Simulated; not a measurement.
Consider a periodic stack without vacuum, fcc Al (1 1 1) on wurtzite GaN (0 0 1), 1 N added to 3 surface sites at each interface (film strained to the substrate, faces as cut): substrate slab Ga18N18, film Al16N2, surface cells [[-1, 1], [-1, -2]] and [[0, -2], [2, 0]], film strained by -2.5 and -2.5 %, faces Ga/N and Al/Al as cut (like faces can put a slab off its formula). Its start:

```xyz
54
Lattice="5.5745 0.0002 -0.0225 -2.7871 4.8269 0.0943 0.8181 -1.4074 26.6109" Properties=species:S:1:pos:R:3 pbc="T T T"
Ga    -0.6657     1.4434     0.5738
Ga     1.9120     0.5676     0.4429
Ga     1.7303     3.7539     0.6215
Ga     0.9592     1.9195     3.1838
Ga     3.7289     0.3278     3.1575
Ga    -1.8201     3.5463     3.1614
N     -0.8993     1.9382     2.5065
N      1.8937     0.3411     2.4902
N      1.8678     3.5483     2.5929
N      0.9582     1.8907     5.1608
N      3.7489     0.2891     5.1247
N     -1.8215     3.4996     5.1634
Ga    -0.8986     1.8874     5.8039
Ga     1.8901     0.2649     5.7594
Ga     1.9012     3.4921     5.8067
Ga     0.9745     1.8323     8.3924
Ga     3.7633     0.2166     8.3808
Ga    -1.8161     3.4390     8.4592
N     -0.8927     1.8421     7.7816
N      1.9021     0.2272     7.7399
N      1.9043     3.4536     7.7870
N      0.9815     1.7935    10.3585
N      3.7745     0.1740    10.3709
N     -1.8076     3.4005    10.4405
Ga    -0.8532     1.7834    11.0347
Ga     1.9017     0.1917    10.9923
Ga     1.9093     3.3570    11.0705
Ga     0.9664     1.7041    13.8108
Ga     3.7776     0.1109    13.5103
Ga    -1.7626     3.3585    13.6325
N     -0.8377     1.7483    13.0068
N      1.9020     0.1732    12.9621
N      1.9186     3.2925    13.0649
N      0.6492     1.4284    15.9423
N      3.8686     0.1515    15.4029
N     -1.5820     3.4612    15.5841
Al     4.2908     1.8118    16.2625
Al     1.3859     2.1931    17.5006
Al     5.4414    -0.3871    16.2142
Al     2.4878    -0.2697    16.5218
Al     0.8017     1.4869    20.0669
Al     3.5215     1.5288    19.4553
Al    -0.3919     3.6755    19.1834
Al     2.5181     4.1143    19.0686
Al     3.7730    -0.5846    21.4252
Al     0.9073    -0.7360    21.6021
Al     2.4191     1.7220    22.3219
Al    -0.3908     1.8364    22.3934
Al     3.8802     1.9129    25.0243
Al     1.1964     1.9771    24.8777
Al     5.2788    -0.5577    24.0492
Al     2.5043    -0.6309    23.9711
N      3.0507     1.2882    17.6266
N     -0.1938     0.8207    25.4102
```

The start was prepared with a machine-learned potential, and the result is one local minimum, with the in-plane cell held and forces under 0.04 eV/Å; the film can end far from its bulk form.

All values below come from PBE (plane waves to 420 eV, PAW). Scalar-relativistic, without spin–orbit coupling; the runs are not spin-polarised; PBE gaps are too small against experiment. Its k-point mesh 6×6×1, Fermi–Dirac width 0.05 eV.

### Question
Predict the relaxed interface.

### Answer
```
Item                                                                                                                      Value
--------------------------------------------------------------------------------  ---------------------------------------------
interface area                                                                                                          26.9 Å²
period                                                                                                                  27.35 Å
gaps between the outermost planes at the two interfaces                                                        -0.30 and 1.81 Å
Al–N contacts across the interfaces within 1.22 times the sum of covalent radii                                 10, mean 1.92 Å
Al–Ga contacts across the interfaces within 1.22 times the sum of covalent radii                                 2, mean 2.77 Å
Ga–N contacts across the interfaces within 1.22 times the sum of covalent radii                                  1, mean 1.99 Å
estimate of the barrier                                                           withheld, since the two interfaces are unlike
slope of the mean potential energy in the substrate                                                             -10.0 MV/cm × e
```
